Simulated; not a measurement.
Subject: the reaction energy. Reaction: SnO (P4/nmm) → 1/2 SnO2 (rutile) + 1/2 Sn (white tin). A negative value means that the right-hand side lies lower.

SnO2 (rutile, P4₂/mnm), 6 atoms in the cell. Conventional cell: a = b = 4.7933 Å, c = 3.2303 Å, α = β = γ = 90.00°.

SnO (P4/nmm), 4 atoms in the cell; metallic (partly filled levels) with PBE. Conventional cell: a = b = 3.8369 Å, c = 4.7605 Å, α = β = γ = 90.00°.

Method: PAW, neutral cells at 0 K with nuclei at rest, on structures from PBE+D3(BJ). The program runs with its default PAW set. Other levels take these structures. HSE06 runs on coarser k-point meshes, mended by the PBE difference between the two meshes. Some cells are metallic or hold partly filled levels, where a hybrid on a coarse mesh is less sure. The lattices are those relaxed with PBE+D3(BJ), so at other levels the solids can be strained, which adds to the spread. A dispersion term (D3(BJ), or D4 for r2SCAN) was computed beside these levels and is taken off wherever the name lacks it. The runs are scalar-relativistic, without spin-orbit coupling. The state moves with the level: SnO (P4/nmm) is free of partly filled levels with HSE06 but metallic or partly filled with PBE.

Levels: PBE, PBE+D3(BJ), LDA, r2SCAN, r2SCAN+D4, HSE06.

Problem. Do the levels agree on the sign?

Solution. uphill: PBE (0.11), PBE+D3(BJ) (0.07); too close to call: LDA (0.05), r2SCAN (-0.02), r2SCAN+D4 (-0.04); downhill: HSE06 (-0.06) (values in eV; within 0.05 eV of zero counts as too close to call). The levels span 0.17 eV, from HSE06 (-0.06) to PBE (0.11). They disagree on the sign.
